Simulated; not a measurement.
A geometry from early in the relaxation of the (113) surface of silicon, 1 pair of surface atoms bonded, H on 3 of 4 dangling bonds, none on a one-bond Si at depth 0.4 Å (bottom of the slab: built like the top, H on every dangling bond, free).

```
CELL_PARAMETERS angstrom
      7.73575     0.00000     0.00000
      1.93394     6.41414     0.00000
      0.00000     0.00000    32.50000
ATOMIC_POSITIONS crystal
  Si 0.09311 0.01209 0.29405
  Si 0.40110 0.01016 0.29399
  Si 0.40154 0.36148 0.30384
  Si 0.91745 0.36292 0.30399
  Si 0.13446 0.46507 0.34262
  Si 0.63871 0.44252 0.34012
  Si 0.54177 0.80891 0.35240
  Si 0.04975 0.82430 0.35363
  Si 0.27533 0.90715 0.39314
  Si 0.77012 0.91059 0.38954
  Si 0.68142 0.27141 0.40444
  Si 0.18259 0.27237 0.40490
  Si 0.40987 0.36340 0.44289
  Si 0.90835 0.36355 0.44263
  Si 0.81737 0.72955 0.45425
  Si 0.31870 0.72601 0.45615
  Si 0.54545 0.81818 0.49366
  Si 0.04545 0.81818 0.49366
  Si 0.95455 0.18182 0.50634
  Si 0.45454 0.18182 0.50634
  Si 0.68276 0.26995 0.54575
  Si 0.18136 0.27343 0.54390
  Si 0.09038 0.63606 0.55711
  Si 0.59204 0.63594 0.55725
  Si 0.81895 0.72799 0.59550
  Si 0.31771 0.72760 0.59491
  Si 0.22503 0.09227 0.60695
  Si 0.72984 0.08876 0.61047
  Si 0.95843 0.18929 0.64763
  Si 0.45035 0.17588 0.64640
  Si 0.36528 0.53531 0.65731
  Si 0.86142 0.55606 0.65997
  Si 0.09832 0.64131 0.69541
  Si 0.58248 0.63701 0.69601
  Si 0.40777 0.98868 0.70613
  Si 0.10001 0.99097 0.70656
  H  0.05254 0.92872 0.25325
  H  0.48400 0.92764 0.25320
  H  0.37461 0.47967 0.26410
  H  0.88504 0.48151 0.26431
  H  0.61508 0.51821 0.73565
  H  0.44853 0.07158 0.74694
  H  0.01574 0.07570 0.74714
```

Model: 43-atom slab, 16.3 Å thick at the start with caps and adatoms, 4x5x1 mesh, Fermi-Dirac 0.025 eV, dipole correction, one frame; no symmetry held; spin-polarised, no spin-orbit, no U.

**Question.** Which of the free atoms feel forces over three tenths of the largest in PBE, and what are they? Held atoms (counted from 1): 17, 18, 19, 20.

**Answer.** 

```tsv
atom	Fx (eV/Å)	Fy	Fz
Si36	-0.44	-0.02	-0.06
Si2	0.41	-0.06	0.02
Si1	-0.36	-0.01	-0.04
Si35	0.34	-0.02	0.03
Si33	0.06	0.22	-0.08
Si3	-0.01	-0.19	0.14
Si7	-0.10	0.19	-0.08
Si29	0.11	-0.14	0.09
Si9	0.01	-0.12	0.14
Si8	0.06	0.15	0.04
Si27	-0.01	0.10	-0.13
Si30	-0.06	-0.15	-0.03
Si4	0.01	-0.09	0.11
Si31	-0.06	-0.11	0.05
Si34	-0.01	0.10	-0.10
H39	-0.03	0.02	-0.13
```
